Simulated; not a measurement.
Functionals compared on H on the 1x1 (001) surface of tetragonal MoSi2 (cut with top plane Si), one in a 2x2 cell, started at the site 'top Si', in the program (plane waves, PAW). The structure was relaxed with PBE; the other rows are single points on it, each with its references at the same level. Cutoff 420 eV.

Host crystal: tetragonal MoSi2, a metal or without a clear band gap (PBE).

Set-up: 25 atoms, 6.3 Å thick at the start under the adsorbate (thin: gaps and levels are the slab's own); mesh 5x5x1; 0.1 eV smearing; dipole correction on; 12 atoms held, the rest relaxed; start symmetry kept, larger cells not searched; no spin, no spin-orbit, no U, no dispersion correction. At the end it is bonded to Si. In PBE it is, or lies within 0.03 eV of, the lowest of the starts that converged. These notes are the PBE run's. Adsorption energies are against ½ H2(g). A negative adsorption energy means that the adsorbate is more stable on the surface than in its reference.

```json
[
 {"functional": "PBE", "adsorption energy (eV)": "-0.49", "work function of the top face (eV)": "4.45", "change of the work function (eV)": "0.01", "rough cost of the single point": "–"},
 {"functional": "RPBE", "adsorption energy (eV)": "___", "work function of the top face (eV)": "___", "change of the work function (eV)": "___", "rough cost of the single point": "roughly 40 core-seconds"}
]
```

**Question.** What belongs in the gaps?

**Answer.** 
- RPBE, adsorption energy (eV): -0.44
- RPBE, work function of the top face (eV): 4.39
- RPBE, change of the work function (eV): 0.01

The program is a quantum-chemistry and plane-wave code.
